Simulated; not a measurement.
The structure below was relaxed with the program, PBE, PAW, cutoff 420 eV, spin-orbit coupling left out.

Space group Cm (No. 8); a = 13.417 Å, b = 4.042 Å, c = 7.043 Å, α = 90.00°, β = 99.80°, γ = 90.00°

| atom | site | symmetry | x | y | z |
|---|---|---|---|---|---|
| P | 2a | m | 0.3085 | 0.0000 | 0.4519 |
| P | 2a | m | 0.3165 | 0.5000 | 0.9238 |
| P | 2a | m | 0.0717 | 0.0000 | 0.7073 |
| P | 2a | m | 0.0530 | 0.5000 | 0.1692 |
| Ga | 2a | m | 0.4979 | 0.5000 | 0.9938 |
| In | 2a | m | 0.0022 | 0.5000 | 0.5052 |
| In | 2a | m | 0.2473 | 0.5000 | 0.2438 |
| Ga | 2a | m | 0.2527 | 0.0000 | 0.7551 |

**Question.** Write out a cell with all atoms.

**Answer.** 
```xyz
16
Lattice="13.4172 0.0000 0.0000 0.0000 4.0417 0.0000 -1.1991 0.0000 6.9398" Properties=species:S:1:pos:R:3 pbc="T T T"
P      3.5973     0.0000     3.1358
P      3.1394     2.0209     6.4107
P      0.1145     0.0000     4.9083
P      0.5089     2.0209     1.1741
Ga     5.4890     2.0209     6.8969
In    -0.5760     2.0209     3.5063
In     3.0256     2.0209     1.6916
Ga     2.4856     0.0000     5.2403
P     10.3059     2.0209     3.1358
P      9.8480     0.0000     6.4107
P      6.8231     2.0209     4.9083
P      7.2174     0.0000     1.1741
Ga    12.1975     0.0000     6.8969
In     6.1326     0.0000     3.5063
In     9.7341     0.0000     1.6916
Ga     9.1941     2.0209     5.2403
```
This is the conventional cell.

Each cell is one ordered arrangement of few atoms, which overstates ordering effects compared with a random alloy. No phonon test of stability was made. The cell was made from InP by this change: x(Ga) = 0.5, 8 atoms, Cm.
